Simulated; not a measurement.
The starting structures come from a database of crystals and need not be the phases stable at ambient conditions.

 Where the default PAW files enter, the runs use the earlier of the program's two default sets.

Data:

```xyz
4
Lattice="4.0024 0.0000 0.0000 0.0000 6.5778 0.0000 2.0012 0.0000 3.4662" Properties=species:S:1:pos:R:3 pbc="T T T"
Al     2.0012     6.5733     1.1554
Al     4.0024     3.2844     2.3108
As     2.0012     4.1090     1.1554
As     4.0024     0.8201     2.3108
```

Space group of this cell: P6_3mc, wurtzite. The cell is taken as given.

These are PBEsol (plane waves, PAW) values and carry that method's errors.

The current runs along the normal of the first two printed vectors; no spin-orbit coupling. Scaled by the factor s: all lengths (ions clamped). The meshes follow the cell: 10×6×10 and 8×6 across at s = 0.98, 10×6×10 and 8×6 across at s = 1.00, 8×6×8 and 8×6 across at s = 1.02.

```
s     mean pressure (GPa)  slowest mid-gap decay constant κ (1/Å)
----  -------------------  --------------------------------------
0.98                  5.1                                   0.137
1.00                  0.1                                   0.117
1.02                 -3.7                                       ?
```

Take the slope of the slowest mid-gap decay constant κ against ln s from the two given rows, extrapolate to s = 1.02, and say what the run there gives.

Slope = (0.137 − 0.117) / ln 0.98 = -0.990 1/Å. The line gives 0.117 + (-0.990) × ln 1.02 = 0.097 1/Å. The run gives 0.094 1/Å, 0.003 1/Å under the line, 17 % of the predicted step.
